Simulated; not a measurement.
Consider the following.

```xyz
6
Lattice="-3.0136 2.8954 4.8737 2.7773 -2.8954 4.7313 3.0136 2.8954 -4.8737" Properties=species:S:1:pos:R:3 pbc="T T T"
Ge    -0.0752     2.8989     2.4000
Ge     0.0162     0.0035     0.0012
Se     1.3591     1.4208     3.5663
Se     4.3120     1.4695     0.9888
Se     1.4772     1.4240    -1.2362
Se    -1.5938     1.4695     6.1438
```

No spin polarisation.

The values are results of PBEsol, scalar-relativistic without spin-orbit coupling, not measurements. k-mesh 8×8×8 (Γ-centred); smearing 0.05 eV (Fermi–Dirac).

Q: Predict the space group and stress.

A: 
- Space group: C2 (No. 5)
- Stress (xx, yy, zz, yz, xz, xy; compression positive): (0.13, 0.10, 0.11, 0.00, 1.05, 0.00) GPa

The cells carry an imposed strain or load. No phonon test of stability was made. The cell was made from GeSe2 (space group I-42d, No. 122; a cell from a computed database, its experimental status unchecked) by this change: tensor shear ε_xz = −2.46 %.
